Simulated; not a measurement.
Related cells compared by their work function (top / bottom face where they differ).

Cell A: a stack of composition Ag7Rh built on Ag (fcc, Fm-3m) (100), with 7 atoms on that crystal's sites, 8 atoms, square cell of 2.93 Å (8.6 Å²), symmetry P4mm, 14.3 Å thick under 16 Å of vacuum, in-plane vectors held at the crystal's, which may strain the added film; planes from bottom to top: Ag × 7 | Rh; spin state with PBE: run without spin, k-point mesh 16×16×1.
```
Ag7Rh
1.0
    2.93298     0.00000     0.00000
    0.00000     2.93298     0.00000
    0.00000     0.00000    30.51749
Ag Rh
7 1
Direct
  0.50000   0.50000   0.26423
  0.00000   0.00000   0.33084
  0.50000   0.50000   0.39891
  0.00000   0.00000   0.46687
  0.50000   0.50000   0.53477
  0.00000   0.00000   0.60243
  0.50000   0.50000   0.66993
  0.00000   0.00000   0.73201
```

Cell B: a stack of composition Ag7Rh built on Ag (fcc, Fm-3m) (100), with 7 atoms on that crystal's sites, 8 atoms, square cell of 2.93 Å (8.6 Å²), symmetry P4mm, 14.1 Å thick under 16 Å of vacuum, in-plane vectors held at the crystal's, which may strain the added film; planes from bottom to top: Ag × 6 | Rh | Ag; spin state with PBE: run without spin, k-point mesh 16×16×1.
```yaml
crystal:
  lattice:
    - [2.93298, 0.00000, 0.00000]
    - [0.00000, 2.93298, 0.00000]
    - [0.00000, 0.00000, 30.51749]
  atoms:
    - { symbol: Ag, position: [0.50000, 0.50000, 0.26574] }
    - { symbol: Ag, position: [0.00000, 0.00000, 0.33233] }
    - { symbol: Ag, position: [0.50000, 0.50000, 0.40033] }
    - { symbol: Ag, position: [0.00000, 0.00000, 0.46828] }
    - { symbol: Ag, position: [0.50000, 0.50000, 0.53604] }
    - { symbol: Ag, position: [0.00000, 0.00000, 0.60333] }
    - { symbol: Rh, position: [0.50000, 0.50000, 0.66611] }
    - { symbol: Ag, position: [0.00000, 0.00000, 0.72784] }
```

Computed with an electronic-structure code (plane waves, PAW), the program's default PAW set, cutoff 420 eV, 500 eV for r2SCAN. The structures are at rest with PBE, within the held lattices; other levels are single points on them. Neutral cells; Fermi-Dirac smearing of at most 0.10 eV in the solids, energies taken to zero width. The lattices are those relaxed with PBE or held as stated, so at other levels the solids can be strained, which adds to the spread. The structures are the rest points that the relaxations reached, not proven lowest. Values are for these cell sizes. Spin-orbit coupling is left out. A dispersion term ran beside these levels; it doesn't touch the electrons. Vacuum level less Fermi level; the slabs are metallic.

Predict the work function (top / bottom face where they differ) (eV) of each cell with PBE.


```
system          PBE
------  -----------
A       5.07 / 4.25
B       4.35 / 4.24
```

With PBE the top face's value of A exceeds that of B by 0.72 eV.

Does the picture change with the functional?


```csv
cell,r2SCAN
A,5.05 / 4.19
B,4.28 / 4.19
```

With r2SCAN the top face's value of A exceeds that of B by 0.77 eV.

The program is a code for electronic structure.
